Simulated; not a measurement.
Phonon-limited resistivity of ZrRh3 (Pm-3m) against temperature in μΩ·cm, PBEsol, DFPT electron-phonon coupling, linearised Boltzmann equation, harmonic crystal at a fixed cell.

| T | ρ |
|---|---|
| 50 K | 0.358 |
| 77 K | … |
| 100 K | 2.50 |
| 150 K | 4.94 |
| 200 K | … |
| 250 K | 9.40 |
| 273 K | 10.4 |
| 300 K | 11.5 |
| 350 K | … |
| 400 K | 15.5 |
| 500 K | 19.5 |
| 600 K | 23.4 |
| 800 K | 31.1 |

Some entries are withheld; supply them.


- 77 K, ρ: 1.39
- 200 K, ρ: 7.23
- 350 K, ρ: 13.5

A metal at this level (no band gap). Only scattering by harmonic phonons is included (no impurities, grain boundaries, electron-electron scattering or thermal expansion). Spin-orbit coupling is left out. Halving the electron mesh (24x24x24) moves the resistivity by up to 2 %. Smearing 0.20 eV; phonons on a 4x4x4 q mesh, which this run doesn't test and which matters most at low temperature.

Formula and space group known from diffraction (Crystallography Open Database), not checked to be the room-temperature form: ZrRh3 (Pm-3m).
